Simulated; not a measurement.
Consider a periodic stack without vacuum, fluorite-type CoSi2 (0 0 1) on Si0.75Ge0.25, ordered (0 0 1), Al on 1 of 2 substrate sites at each interface (film strained to the substrate, faces as cut): substrate slab Ge4Si16Al2, film Co8Si16, surface cells [[0, -1], [1, 0]] and [[0, -1], [2, 1]], film strained by +3.2 and +3.2 %, faces GeSi/GeSi and Si/Co as cut (like faces can put a slab off its formula). Its start:

```yaml
crystal:
  lattice:
    - [5.53257, 0.00000, -0.05278]
    - [0.00000, 5.53278, -0.05562]
    - [-3.04667, -0.29419, 26.15917]
  atoms:
    - { symbol: Ge, position: [0.04009, 0.98488, 0.12885] }
    - { symbol: Si, position: [0.54791, 0.47627, 0.13029] }
    - { symbol: Al, position: [0.38505, 0.87383, 0.01763] }
    - { symbol: Si, position: [0.05747, 0.53444, 0.03553] }
    - { symbol: Si, position: [0.27930, 0.21836, 0.07682] }
    - { symbol: Si, position: [0.75215, 0.71876, 0.07695] }
    - { symbol: Ge, position: [0.18597, 0.01696, 0.34218] }
    - { symbol: Si, position: [0.68716, 0.51720, 0.34272] }
    - { symbol: Si, position: [0.83562, 0.24979, 0.18355] }
    - { symbol: Si, position: [0.32918, 0.73557, 0.18210] }
    - { symbol: Ge, position: [0.61393, 0.99891, 0.23570] }
    - { symbol: Si, position: [0.11741, 0.50122, 0.23636] }
    - { symbol: Si, position: [0.40381, 0.26839, 0.28930] }
    - { symbol: Si, position: [0.90197, 0.75322, 0.28905] }
    - { symbol: Al, position: [0.32086, 0.04301, 0.55665] }
    - { symbol: Si, position: [0.82025, 0.54343, 0.55523] }
    - { symbol: Si, position: [0.97206, 0.28057, 0.39587] }
    - { symbol: Si, position: [0.47028, 0.76961, 0.39574] }
    - { symbol: Ge, position: [0.75368, 0.03079, 0.44880] }
    - { symbol: Si, position: [0.25415, 0.53077, 0.44886] }
    - { symbol: Si, position: [0.53936, 0.29866, 0.50221] }
    - { symbol: Si, position: [0.03591, 0.77729, 0.50200] }
    - { symbol: Co, position: [0.95750, 0.57344, 0.76741] }
    - { symbol: Co, position: [0.45584, 0.07145, 0.76758] }
    - { symbol: Co, position: [0.39179, 0.55808, 0.66612] }
    - { symbol: Co, position: [0.89149, 0.05872, 0.66623] }
    - { symbol: Co, position: [0.09615, 0.61962, 0.95844] }
    - { symbol: Co, position: [0.58030, 0.10190, 0.95793] }
    - { symbol: Co, position: [0.52473, 0.58681, 0.86470] }
    - { symbol: Co, position: [0.02034, 0.09231, 0.86470] }
    - { symbol: Si, position: [0.18256, 0.81999, 0.72110] }
    - { symbol: Si, position: [0.68165, 0.31766, 0.72168] }
    - { symbol: Si, position: [0.67730, 0.81532, 0.71999] }
    - { symbol: Si, position: [0.17633, 0.31691, 0.72004] }
    - { symbol: Si, position: [0.62040, 0.79344, 0.61857] }
    - { symbol: Si, position: [0.10163, 0.31148, 0.61854] }
    - { symbol: Si, position: [0.11986, 0.80702, 0.62586] }
    - { symbol: Si, position: [0.61032, 0.29709, 0.62605] }
    - { symbol: Si, position: [0.31471, 0.85700, 0.91441] }
    - { symbol: Si, position: [0.81411, 0.35334, 0.92107] }
    - { symbol: Si, position: [0.80603, 0.85079, 0.91881] }
    - { symbol: Si, position: [0.30862, 0.34774, 0.91929] }
    - { symbol: Si, position: [0.74519, 0.83461, 0.81888] }
    - { symbol: Si, position: [0.24465, 0.33510, 0.81892] }
    - { symbol: Si, position: [0.23890, 0.82911, 0.81851] }
    - { symbol: Si, position: [0.73932, 0.32912, 0.81932] }
```

The start was prepared with a machine-learned potential, and the result is one local minimum, with the in-plane cell held and forces under 0.04 eV/Å; the film can end far from its bulk form.

Level of theory: PBE (plane waves to 420 eV, PAW). Scalar-relativistic, without spin–orbit coupling; the runs are not spin-polarised; PBE gaps are too small against experiment. Its k-point mesh 5×5×1, Fermi–Dirac width 0.05 eV.

Problem. Predict the relaxed interface.

Solution. 
```
Item                                                                                                                     Result
--------------------------------------------------------------------------------  ---------------------------------------------
interface area                                                                                                          30.6 Å²
period                                                                                                                  25.07 Å
gaps between the outermost planes at the two interfaces                                                         1.60 and 1.11 Å
Si–Si contacts across the interfaces within 1.22 times the sum of covalent radii                                 6, mean 2.60 Å
Co–Si contacts across the interfaces within 1.22 times the sum of covalent radii                                 6, mean 2.32 Å
Al–Si contacts across the interfaces within 1.22 times the sum of covalent radii                                 5, mean 2.64 Å
Al–Co contacts across the interfaces within 1.22 times the sum of covalent radii                                 2, mean 2.34 Å
estimate of the barrier                                                           withheld, since the two interfaces are unlike
slope of the mean potential energy in the substrate                                                              +4.8 MV/cm × e
```
